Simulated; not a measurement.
Start from SrHfO3 in the cubic perovskite structure (space group Pm-3m, No. 221; a = 4.106 Å).

Modification: a hydrostatic pressure of 10 GPa.

Levels (PAW, earlier PAW set): PBEsol (420 eV, scalar-relativistic without spin-orbit coupling); PBEsol+SOC (600 eV, with spin-orbit coupling).

The geometry is relaxed with PBEsol.

| Property | Result |
|---|---|
| PBEsol gap character | indirect, R → Γ |
| PBEsol lowest conduction level above the VBM at special points | Γ 3.81 eV; X 4.45 eV; R 6.40 eV; M 6.87 eV |

Question: What does PBEsol+SOC give at this geometry for the gap character, lowest conduction level above the VBM at special points and valence-band top at Γ?

Answer: The gap character changes from indirect, R → Γ to direct at Γ; the lowest conduction level above the VBM at special points changes from Γ 3.81 eV; X 4.45 eV; R 6.40 eV; M 6.87 eV to Γ 3.67 eV; X 4.38 eV; R 6.29 eV; M 6.72 eV; the valence-band top at Γ (three highest Kramers pairs, from the VBM) is 0.00, 0.00, -0.33 eV.

Single points use the geometry relaxed with PBEsol. Their cutoffs differ, which shifts pressures a little. The spin-orbit shifts are approximate. Spin-orbit coupling, missing from the scalar runs, can matter with Hf. Load acts through the strain it causes; cell and atoms are relaxed under it. Stability against distortions was not tested. No other phases were tried under pressure. Many cubic perovskites are stable only at high temperature; tilts and polar distortions were not tested.
